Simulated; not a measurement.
Electronic density of states of amorphous In24O39Lu2, density 6.53 g/cm³, on a 2×2×2 Γ-centred mesh with a Gaussian width of 0.1 eV; energies count from the Fermi level, whose place inside the gap is arbitrary. Cell and mesh are small, so fine structure isn't converged. These are PBE, scalar-relativistic without spin-orbit coupling (plane waves to 420 eV, PAW) values and carry that method's errors. Sampling: a 2×2×2 Γ-centred mesh; Fermi-Dirac width 0.02 eV; no spin polarisation. At PBE the levels at the filled edge of the gap are localised (band-tail or defect states).

Preparation: random packing, a CHGNet melt and quench, and a DFT relaxation. O atoms were pushed apart under 1.9 Å during the dynamics, to hinder bonds among them. The hot cell started wider than the set density and was brought back towards it in steps. It is the lowest in DFT energy of 2 quenches. It is a model cell: composition and starting density were chosen by hand, and all elements were melted together. No dispersion term was used. Its density started from a set value of 6.73 and ended at 6.53 g/cm³. The simulated quench (nominally 280 K/ps over its main leg) is rapid and tends to freeze in more defects than a deposited or slowly cooled glass has. Values belong to this one cell and scatter from quench to quench. Volume and shape were free in the relaxation.

| E - EF (eV) | states/(eV atom) |
|---|---|
| -12.00 | 0.82 |
| -11.90 | 0.79 |
| -11.80 | 0.64 |
| -11.70 | 0.42 |
| -11.60 | 0.19 |
| -11.50 | 0.04 |
| -11.40 | 0.00 |
| -11.30 | 0.00 |
| -11.20 | 0.00 |
| -11.10 | 0.00 |
| -11.00 | 0.00 |
| -10.90 | 0.00 |
| -10.80 | 0.00 |
| -10.70 | 0.00 |
| -10.60 | 0.00 |
| -10.50 | 0.00 |
| -10.40 | 0.00 |
| -10.30 | 0.00 |
| -10.20 | 0.00 |
| -10.10 | 0.00 |
| -10.00 | 0.00 |
| -9.90 | 0.00 |
| -9.80 | 0.00 |
| -9.70 | 0.00 |
| -9.60 | 0.00 |
| -9.50 | 0.00 |
| -9.40 | 0.00 |
| -9.30 | 0.00 |
| -9.20 | 0.00 |
| -9.10 | 0.00 |
| -9.00 | 0.00 |
| -8.90 | 0.00 |
| -8.80 | 0.00 |
| -8.70 | 0.00 |
| -8.60 | 0.00 |
| -8.50 | 0.00 |
| -8.40 | 0.00 |
| -8.30 | 0.00 |
| -8.20 | 0.00 |
| -8.10 | 0.00 |
| -8.00 | 0.00 |
| -7.90 | 0.00 |
| -7.80 | 0.00 |
| -7.70 | 0.00 |
| -7.60 | 0.00 |
| -7.50 | 0.00 |
| -7.40 | 0.00 |
| -7.30 | 0.00 |
| -7.20 | 0.00 |
| -7.10 | 0.00 |
| -7.00 | 0.00 |
| -6.90 | 0.00 |
| -6.80 | 0.00 |
| -6.70 | 0.00 |
| -6.60 | 0.00 |
| -6.50 | 0.00 |
| -6.40 | 0.00 |
| -6.30 | 0.00 |
| -6.20 | 0.00 |
| -6.10 | 0.00 |
| -6.00 | 0.05 |
| -5.90 | 0.16 |
| -5.80 | 0.21 |
| -5.70 | 0.27 |
| -5.60 | 0.35 |
| -5.50 | 0.46 |
| -5.40 | 0.51 |
| -5.30 | 0.52 |
| -5.20 | 0.49 |
| -5.10 | 0.44 |
| -5.00 | 0.45 |
| -4.90 | 0.42 |
| -4.80 | 0.37 |
| -4.70 | 0.34 |
| -4.60 | 0.39 |
| -4.50 | 0.42 |
| -4.40 | 0.28 |
| -4.30 | 0.21 |
| -4.20 | 0.26 |
| -4.10 | 0.37 |
| -4.00 | 0.44 |
| -3.90 | 0.52 |
| -3.80 | 0.54 |
| -3.70 | 0.53 |
| -3.60 | 0.53 |
| -3.50 | 0.55 |
| -3.40 | 0.53 |
| -3.30 | 0.61 |
| -3.20 | 0.66 |
| -3.10 | 0.70 |
| -3.00 | 0.72 |
| -2.90 | 0.73 |
| -2.80 | 0.81 |
| -2.70 | 0.99 |
| -2.60 | 1.34 |
| -2.50 | 1.67 |
| -2.40 | 1.68 |
| -2.30 | 1.26 |
| -2.20 | 0.98 |
| -2.10 | 0.88 |
| -2.00 | 0.87 |
| -1.90 | 0.84 |
| -1.80 | 0.84 |
| -1.70 | 0.92 |
| -1.60 | 0.98 |
| -1.50 | 1.03 |
| -1.40 | 1.03 |
| -1.30 | 1.02 |
| -1.20 | 1.08 |
| -1.10 | 1.14 |
| -1.00 | 1.17 |
| -0.90 | 1.11 |
| -0.80 | 1.12 |
| -0.70 | 1.05 |
| -0.60 | 0.92 |
| -0.50 | 0.77 |
| -0.40 | 0.52 |
| -0.30 | 0.22 |
| -0.20 | 0.03 |
| -0.10 | 0.00 |
| 0.00 | 0.00 |
| 0.10 | 0.00 |
| 0.20 | 0.01 |
| 0.30 | 0.02 |
| 0.40 | 0.01 |
| 0.50 | 0.00 |
| 0.60 | 0.00 |
| 0.70 | 0.00 |
| 0.80 | 0.00 |
| 0.90 | 0.00 |
| 1.00 | 0.00 |
| 1.10 | 0.00 |
| 1.20 | 0.00 |
| 1.30 | 0.02 |
| 1.40 | 0.04 |
| 1.50 | 0.06 |
| 1.60 | 0.07 |
| 1.70 | 0.04 |
| 1.80 | 0.02 |
| 1.90 | 0.03 |
| 2.00 | 0.05 |
| 2.10 | 0.07 |
| 2.20 | 0.07 |
| 2.30 | 0.10 |
| 2.40 | 0.12 |
| 2.50 | 0.08 |
| 2.60 | 0.04 |
| 2.70 | 0.03 |
| 2.80 | 0.05 |
| 2.90 | 0.07 |
| 3.00 | 0.08 |
| 3.10 | 0.14 |
| 3.20 | 0.15 |
| 3.30 | 0.15 |
| 3.40 | 0.16 |
| 3.50 | 0.19 |
| 3.60 | 0.23 |
| 3.70 | 0.25 |
| 3.80 | 0.21 |
| 3.90 | 0.20 |
| 4.00 | 0.29 |
| 4.10 | 0.30 |
| 4.20 | 0.22 |
| 4.30 | 0.23 |
| 4.40 | 0.28 |
| 4.50 | 0.30 |
| 4.60 | 0.33 |
| 4.70 | 0.35 |
| 4.80 | 0.31 |
| 4.90 | 0.29 |
| 5.00 | 0.32 |
| 5.10 | 0.33 |
| 5.20 | 0.33 |
| 5.30 | 0.34 |
| 5.40 | 0.33 |
| 5.50 | 0.28 |
| 5.60 | 0.29 |
| 5.70 | 0.28 |
| 5.80 | 0.25 |
| 5.90 | 0.27 |
| 6.00 | 0.30 |
| 6.10 | 0.30 |
| 6.20 | 0.31 |
| 6.30 | 0.37 |
| 6.40 | 0.44 |
| 6.50 | 0.49 |
| 6.60 | 0.51 |
| 6.70 | 0.45 |
| 6.80 | 0.40 |
| 6.90 | 0.37 |
| 7.00 | 0.35 |
| 7.10 | 0.34 |
| 7.20 | 0.35 |
| 7.30 | 0.32 |

The level gap on this mesh is 0.63 eV; the broadening fills part of it in the curve.
